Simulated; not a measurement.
A 49-atom cell of C interstitial in hcp Ti, charge 0, off equilibrium (a step of a relaxation). Method: PBE, PAW (plane waves to 420 eV). 4×4×4 shifted k-points, no spin polarisation. The relaxation began from host sites. No random moves were made, so the site's symmetry is held. Other starts of this defect can end lower.

```
49
Lattice="8.816 0.000 0.000 0.000 10.180 0.000 0.000 0.000 9.303" Properties=species:S:1:pos:R:3 pbc="T T T"
Ti    -0.169     1.796     1.183
Ti    -0.013     3.410     3.499
Ti     1.469     0.854     3.540
Ti     1.469     4.256     1.166
Ti     0.000     1.695     5.766
Ti    -0.023     3.421     8.097
Ti     1.469     0.847     8.169
Ti     1.469     4.232     5.805
Ti    -0.032     6.736     1.166
Ti    -0.011     8.466     3.500
Ti     1.469     5.945     3.496
Ti     1.469     9.115     1.175
Ti     0.002     6.770     5.816
Ti    -0.017     8.448     8.090
Ti     1.469     5.940     8.143
Ti     1.469     9.329     5.763
Ti     3.108     1.796     1.183
Ti     2.952     3.410     3.499
Ti     4.418     0.848     3.505
Ti     4.436     4.296     1.172
Ti     2.939     1.695     5.766
Ti     2.962     3.421     8.097
Ti     4.444     0.863     8.091
Ti     4.422     4.242     5.817
Ti     2.970     6.736     1.166
Ti     2.950     8.466     3.500
Ti     4.421     5.939     3.504
Ti     4.437     9.321     1.159
Ti     2.937     6.770     5.816
Ti     2.955     8.448     8.090
Ti     4.417     5.931     8.123
Ti     4.405     9.343     5.803
Ti     5.877     1.691     1.174
Ti     5.877     3.385     3.503
Ti     7.337     0.848     3.505
Ti     7.318     4.296     1.172
Ti     5.877     1.708     5.816
Ti     5.877     3.388     8.163
Ti     7.311     0.863     8.091
Ti     7.333     4.242     5.817
Ti     5.877     6.807     1.160
Ti     5.877     8.484     3.492
Ti     7.333     5.939     3.504
Ti     7.318     9.321     1.159
Ti     5.877     6.806     5.812
Ti     5.877     8.488     8.116
Ti     7.338     5.931     8.123
Ti     7.350     9.343     5.803
C      1.469     0.838     0.821
```

Task: Which atoms (counted from 1) feel the largest forces, and how much energy is released by the end of this relaxation?

Result: 
| atom | Fx | Fy | Fz | size (eV/Å) |
|---|---|---|---|---|
| C49 | 0.00 | -0.06 | 1.09 | 1.09 |
| Ti3 | 0.00 | 0.00 | -0.62 | 0.62 |
| Ti7 | 0.00 | 0.00 | -0.50 | 0.50 |
Relaxation lowers the energy by 0.36 eV.
